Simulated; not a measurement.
Start from BP in the zinc blende structure (space group F-43m, No. 216; a = 4.548 Å). Axes: x, y, z lie along the cube axes.

Structures relaxed with PBE (PAW; 420 eV plane waves; without spin-orbit coupling).

Base:

Simulated powder pattern, Co Kα, λ = 1.79026 Å (kinematic, ideal powder, no thermal factors, no anomalous dispersion; the 8 strongest lines at most, above 2 %, up to 2θ = 90°):

```
2θ (°)  I/Imax (%)    hkl
------  ----------  -----
39.86          100  (111)
46.36           24  (200)
67.65           42  (220)
81.49           36  (311)
85.96          6.1  (222)
```

After one change:

Simulated powder pattern, Co Kα, λ = 1.79026 Å (kinematic, ideal powder, no thermal factors, no anomalous dispersion; the 8 strongest lines at most, above 2 %, up to 2θ = 90°):

```
2θ (°)  I/Imax (%)
------  ----------
39.65          100
45.87           17
46.57          7.9
66.89           14
67.44           27
80.65           24
81.67           12
85.41          6.1
```

Question: Which of these changes matches the shifts?
A. biaxial strain +3.00 %, plane normal [001], relaxed out of plane
B. biaxial strain +1.00 %, plane normal [001], relaxed out of plane
C. biaxial strain +2.00 %, plane normal [001], relaxed out of plane
D. biaxial strain −1.50 %, plane normal [001], relaxed out of plane

Answer: B, biaxial strain +1.00 %, plane normal [001], relaxed out of plane. Its volume per atom is 11.95 Å³ against 11.76 Å³, and its space group is I-4m2 (No. 119).

Stability against distortions was not tested.
